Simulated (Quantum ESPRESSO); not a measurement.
Input and output of a self-consistent single point for a (001) slab of PtTe2 (cut from a parent of space group no. 164; 3 atoms in the cell) (Quantum ESPRESSO)

Level of theory: PBE, GBRV 1.5 ultrasoft (PBE) pseudopotentials (plane waves; Quantum ESPRESSO).

This input was run:

```fortran
&CONTROL
 calculation = 'scf',
 prefix = 'run',
 outdir = './tmp',
 pseudo_dir = './',
 tprnfor = .true.,
 tstress = .true.,
/
&SYSTEM
 ibrav = 0,
 nat = 3,
 ntyp = 2,
 ecutwfc = 40,
 ecutrho = 320,
 occupations = 'smearing',
 smearing = 'fermi-dirac',
 degauss = 0.0036749,
/
&ELECTRONS
 conv_thr = 1.0d-10,
 mixing_beta = 0.4,
 mixing_mode = 'local-TF',
/
ATOMIC_SPECIES
Te   127.6000  te_pbe_v1.uspp.F.UPF
Pt   195.0840  pt_pbe_v1.4.uspp.F.UPF
CELL_PARAMETERS {angstrom}
   4.03000000     0.00000000     0.00000000
  -2.01500000     3.49008200     0.00000000
   0.00000000     0.00000000    16.65180000
ATOMIC_POSITIONS {crystal}
Te    0.32703700    0.65851800    0.58035100
Te    0.67386600    0.34200400    0.41803600
Pt   -0.00090300   -0.00052200    0.50161300
K_POINTS {automatic}
6 6 1  0 0 0
```

The program printed (abridged):

```
     G-vector sticks info
     --------------------
     sticks:   dense  smooth     PW     G-vecs:    dense   smooth      PW
     Sum        1285     649    199               153059    54115    8715

     bravais-lattice index     =            0
     lattice parameter (alat)  =       7.6156  a.u.
     unit-cell volume          =    1580.5144 (a.u.)^3
     number of atoms/cell      =            3
     number of atomic types    =            2
     number of electrons       =        28.00
     number of Kohn-Sham states=           18
     kinetic-energy cutoff     =      40.0000  Ry
     charge density cutoff     =     320.0000  Ry
     scf convergence threshold =      1.0E-10
     mixing beta               =       0.4000
     number of iterations used =            8  local-TF  mixing
     Exchange-correlation=  SLA  PW   PBX  PBC
                           (   1   4   3   4   0   0   0)

     crystal axes: (cart. coord. in units of alat)
               a(1) = (   1.000000   0.000000   0.000000 )
               a(2) = (  -0.500000   0.866025   0.000000 )
               a(3) = (   0.000000   0.000000   4.131960 )

     reciprocal axes: (cart. coord. in units 2 pi/alat)
               b(1) = (  1.000000  0.577350 -0.000000 )
               b(2) = (  0.000000  1.154701  0.000000 )
               b(3) = (  0.000000 -0.000000  0.242016 )

     ./te_pbe_v1.uspp.F.UPF
     Pseudo is Ultrasoft + core correction, Zval =  6.0
     Using radial grid of  891 points,  5 beta functions with:
     Q(r) pseudized with  6 coefficients,  rinner =    1.800   1.800   1.800
                                                       1.800   1.800

     ./pt_pbe_v1.4.uspp.F.UPF
     Pseudo is Ultrasoft + core correction, Zval = 16.0
     Using radial grid of  985 points,  6 beta functions with:
     Q(r) pseudized with  8 coefficients,  rinner =    1.300   1.300   1.300
                                                       1.300   1.300

     atomic species   valence    mass     pseudopotential
     Te                6.00   127.60000     Te( 1.00)
     Pt               16.00   195.08400     Pt( 1.00)

     No symmetry found

   Cartesian axes

     site n.     atom                  positions (alat units)
         1        Te     tau(   1) = (  -0.0022220   0.5702933   2.3979873  )
         2        Te     tau(   2) = (   0.5028640   0.2961841   1.7273082  )
         3        Pt     tau(   3) = (  -0.0006420  -0.0004521   2.0726450  )

     number of k points=    20  Fermi-Dirac smearing, width (Ry)=  0.0037
                       cart. coord. in units 2pi/alat
        k(    1) = (   0.0000000   0.0000000   0.0000000), wk =   0.0555556
        k(    2) = (   0.0000000   0.1924501   0.0000000), wk =   0.1111111
        k(    3) = (   0.0000000   0.3849002   0.0000000), wk =   0.1111111
   [... 17 lines left out ...]

     Dense  grid:   153059 G-vectors     FFT dimensions: (  45,  45, 180)

     Smooth grid:    54115 G-vectors     FFT dimensions: (  32,  32, 128)

     Initial potential from superposition of free atoms

     starting charge      27.4996, renormalised to      28.0000

     negative rho (up, down):  1.884E-01 0.000E+00

     Self-consistent Calculation

     iteration #  1     ecut=    40.00 Ry     beta= 0.40
     Davidson diagonalization with overlap
     ethr =  1.00E-02,  avg # of iterations =  5.0

     negative rho (up, down):  1.744E-01 0.000E+00

     total energy              =    -263.74861907 Ry
     estimated scf accuracy    <       1.83509783 Ry

     iteration #  2     ecut=    40.00 Ry     beta= 0.40
     Davidson diagonalization with overlap
     ethr =  6.55E-03,  avg # of iterations =  1.0

     negative rho (up, down):  1.688E-01 0.000E+00

     total energy              =    -263.67144249 Ry
     estimated scf accuracy    <       0.42837191 Ry

     iteration #  3     ecut=    40.00 Ry     beta= 0.40
     Davidson diagonalization with overlap
     ethr =  1.53E-03,  avg # of iterations =  2.0

     negative rho (up, down):  1.773E-01 0.000E+00

     total energy              =    -263.75577834 Ry
     estimated scf accuracy    <       0.01529345 Ry

   [... 12 blocks of this kind left out ...]

     iteration # 16     ecut=    40.00 Ry     beta= 0.40
     Davidson diagonalization with overlap
     ethr =  4.60E-13,  avg # of iterations =  2.3

     negative rho (up, down):  1.767E-01 0.000E+00

     total energy              =    -263.75861511 Ry
     estimated scf accuracy    <          1.9E-10 Ry

     iteration # 17     ecut=    40.00 Ry     beta= 0.40
     Davidson diagonalization with overlap
     ethr =  4.60E-13,  avg # of iterations =  2.0

     negative rho (up, down):  1.767E-01 0.000E+00

     End of self-consistent calculation

          k = 0.0000 0.0000 0.0000 (  6789 PWs)   bands (ev):

   -53.1050 -53.0792 -52.9916 -12.9234 -10.7853  -5.2125  -5.1633  -5.0141
    -3.3404  -3.3174  -1.7965  -0.5550  -0.1133   0.0136   2.3127   2.4350
     3.7954   3.9959

          k = 0.0000 0.1925 0.0000 (  6771 PWs)   bands (ev):

   -53.1061 -53.0795 -52.9914 -12.6283 -10.8017  -5.2135  -5.0033  -4.7817
    -3.6590  -3.4420  -2.3730  -0.7986  -0.3000  -0.1575   1.0747   2.0203
     4.3524   4.5389

   [... 18 blocks of this kind left out ...]

     the Fermi energy is     0.4632 ev

!    total energy              =    -263.75861511 Ry
     estimated scf accuracy    <          2.5E-11 Ry
     smearing contrib. (-TS)   =      -0.00000082 Ry
     internal energy E=F+TS    =    -263.75861429 Ry

     The total energy is F=E-TS. E is the sum of the following terms:
     one-electron contribution =    -704.23961172 Ry
     hartree contribution      =     356.25314642 Ry
     xc contribution           =     -85.79688606 Ry
     ewald contribution        =     170.02473707 Ry

     convergence has been achieved in  17 iterations

     negative rho (up, down):  1.767E-01 0.000E+00

     Forces acting on atoms (cartesian axes, Ry/au):

     atom    1 type  1   force =     0.00242860    0.00996581    0.03167083
     atom    2 type  1   force =    -0.00391647   -0.01003826   -0.01029065
     atom    3 type  2   force =     0.00148787    0.00007245   -0.02138018

     Total force =     0.042304     Total SCF correction =     0.000008

     negative rho (up, down):  1.767E-01 0.000E+00
          total   stress  (Ry/bohr**3)                   (kbar)     P=        8.83
   0.00004158  -0.00000556   0.00001031            6.12       -0.82        1.52
  -0.00000556   0.00007675   0.00003230           -0.82       11.29        4.75
   0.00001031   0.00003230   0.00006183            1.52        4.75        9.09

   JOB DONE.
```

The run converged in 17 iterations.

The starting cell has typed, rounded lattice constants, without a prior relaxation at this level. The slab is cut from that crystal, and its faces are unrelaxed. Its atoms were displaced at random. The slab is a single Te–Pt–Te layer, parted from its neighbours at the van der Waals gap, so no covalent bonds are cut. Spin polarisation and spin–orbit coupling are off; the latter matters for the bands of such heavy elements.

Cost on one core of a shared machine: roughly 2 min.
